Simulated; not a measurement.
CuCl2 (C2/m, No. 12) was calculated with r²SCAN+rVV10 (PAW).

Settings: plane-wave cutoff 500 eV, 14×14×8 k mesh (along the axes of the cell as run), Fermi–Dirac smearing 0.05 eV, spin-polarised start, scalar-relativistic PAW data made under PBE.

Cell (relaxed at this level):

CuCl$_{2}$ is modelled in the monoclinic space group C2/m (No. 12), Pearson symbol mS6. Conventional cell: a = 6.7371 Å, b = 3.3012 Å, c = 6.5040 Å, α = γ = 90.00°, β = 118.31°. Cu on 2a is coordinated by 4 Cl at 2.279 Å and 2 Cl at 2.912 Å (octahedral). Cl on 4i is surrounded by 2 Cu at 2.279 Å and 1 Cu at 2.912 Å (trigonal pyramidal). (Neighbours: up to the widest gap in distance over summed covalent radii, below 1.35, at either atom; cation-cation and far metal-metal contacts left out.)
(The calculation used a cell of 3 atoms; values per cell refer to that cell.)

Problem. Estimate the band gap that the calculation returns.

Solution. 
band gap: 0.69 eV (on the SCF k mesh)

Note: the magnetic order was assumed, not searched for or taken from measurement.

Static lattice: no zero-point or thermal effects.

Computing time: roughly 17 core-minutes.
